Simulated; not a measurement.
Consider PtS$_{2}$ in the CdI2 type structure (space group P-3m1, No. 164; a = 3.584 Å, c = 4.657 Å; layered, stacked along the Cartesian z axis).

Method: PBE-D3(BJ) (PAW; 420 eV plane waves; without spin-orbit coupling).

For the base:

| Item | Result |
|---|---|
| Pressure | 0.0 GPa |
| Band gap | zero |

It is then changed as follows: an isotropic linear strain of +0.50 %; the atoms relax in the strained cell.

### Question
Estimate the effect on the pressure.

### Answer
The pressure (mean of the normal stresses, compression positive) goes from zero to -1.2 GPa.

### Question
What happens to the energy relative to the base?

### Answer
The energy grows by 1.0 meV/atom.

### Question
Estimate the effect on the band gap.

### Answer
The band gap stays zero.

With Pt present, leaving out spin-orbit coupling can change the band edges. No phonon test of stability was made. All final runs are without spin polarisation. Gaps under 0.05 eV, about the width of the smearing, are given as zero. The zero or small gap of PtS2 can change with the level of theory.
